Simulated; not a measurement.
Base system: BeSe in the zinc blende structure (space group F-43m, No. 216; a = 5.1289 Å). Axes: x, y, z lie along the cube axes.

One thing is altered: compressive biaxial strain of 0.65 % in the plane normal to [001], as in epitaxy on a mismatched substrate; the out-of-plane cell vector and the atoms relax.

Levels (PAW): PBEsol (420 eV, no SOC); r2SCAN (500 eV, spin-orbit coupling left out); HSE06 (420 eV, no SOC).

One geometry, relaxed with PBEsol, under each level:

| level | band gap | lowest conduction level above the VBM at special points | electron mass | pressure |
|---|---|---|---|---|
| PBEsol | 2.40 eV | X 2.40 eV; M 2.48 eV; S 3.71 eV; S₀ 3.71 eV | 0.83 mₑ along k, 0.26 mₑ across (at X) | 0.63 GPa |
| r2SCAN | 3.02 eV | X 3.02 eV; M 3.10 eV; S 4.32 eV; S₀ 4.32 eV | 0.82 mₑ along k, 0.26 mₑ across (at X) | 2.28 GPa |
| HSE06 | 3.38 eV | X 3.38 eV; M 3.46 eV; S 4.72 eV; Γ 5.56 eV | – | – |

Single points use the geometry relaxed with PBEsol. Their cutoffs differ, which shifts pressures a little. HSE06 gaps are upper bounds (no full band path). Masses are band curvatures over ±0.01 Å⁻¹ around the edge. Along k means along the line from Γ to the band edge. Stability against distortions was not tested. Labels are those of the standard path for the cell's own space group.
